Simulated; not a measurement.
**A computed series for LiCl: response to strain**

Consider LiCl in the rock salt structure (space group Fm-3m, No. 225; a = 5.1504 Å). Axes: x, y, z lie along the cube axes.

Strains are applied to the cell and any free atomic positions relax; under biaxial strain the out-of-plane vector relaxes too.

The values are results of an electronic-structure code, PBE, PAW, cutoff 420 eV, spin-orbit coupling left out, not measurements.

Candidates:
(a) biaxial strain −1.00 %, plane normal [001], relaxed out of plane
(b) biaxial strain −2.50 %, plane normal [001], relaxed out of plane
(c) biaxial strain +3.00 %, plane normal [001], relaxed out of plane
(d) biaxial strain −0.50 %, plane normal [001], relaxed out of plane

**Question.** Order them by out-of-plane strain, highest first.

**Answer.** (b) biaxial strain −2.50 %, plane normal [001], relaxed out of plane (+2.31 %), (a) biaxial strain −1.00 %, plane normal [001], relaxed out of plane (+0.87 %), (d) biaxial strain −0.50 %, plane normal [001], relaxed out of plane (+0.43 %), (c) biaxial strain +3.00 %, plane normal [001], relaxed out of plane (-2.31 %)

No phonon test of stability was made.
